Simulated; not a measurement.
System: cubic perovskite RbZnF3. Method: rVV10 (plane waves, PAW).

Numerical settings: plane-wave cutoff 500 eV, 10×10×10 k mesh, Fermi–Dirac smearing 0.05 eV, scalar-relativistic PAW data made under PBE.

Cell (relaxed at this level):

```xyz
5
Lattice="4.1553 0.0000 0.0000 0.0000 4.1553 0.0000 0.0000 0.0000 4.1553" Properties=species:S:1:pos:R:3 pbc="T T T"
Rb     0.0000     0.0000     0.0000
Zn     2.0777     2.0777     2.0777
F      2.0777     0.0000     2.0777
F      0.0000     2.0777     2.0777
F      2.0777     2.0777     0.0000
```

**Question.** Predict the band gap.

**Answer.** 
band gap: 3.54 eV (on the SCF k mesh)

Spin–orbit coupling is not included.

Computed values are for the static lattice.

Cost on a shared machine: roughly 50 core-seconds.
